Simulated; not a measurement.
Consider YN in the rock salt structure (space group Fm-3m, No. 225; a = 4.8957 Å).

Level of theory: r2SCAN, PAW, 500 eV (scalar-relativistic without spin-orbit coupling).

Before the change:

The volume per atom is 14.67 Å³.

One thing is altered: full substitution Y → Rb; the structure is relaxed again.

Tabulated Pauling electronegativity and covalent radius: Y 1.22, 1.90 Å; Rb 0.82, 2.20 Å.

Predict the new volume per atom.

The volume per atom rises by 12.67 Å³ to 27.34 Å³.

The RbN cell is ferromagnetic, with 2 μB per formula unit, almost all of it on N, and its volume is that of this state. Other magnetic orders were not ruled out. Whether these cells are dynamically stable was not tested. As relaxed here, RbN is a hypothetical phase, not in the database extracts checked.
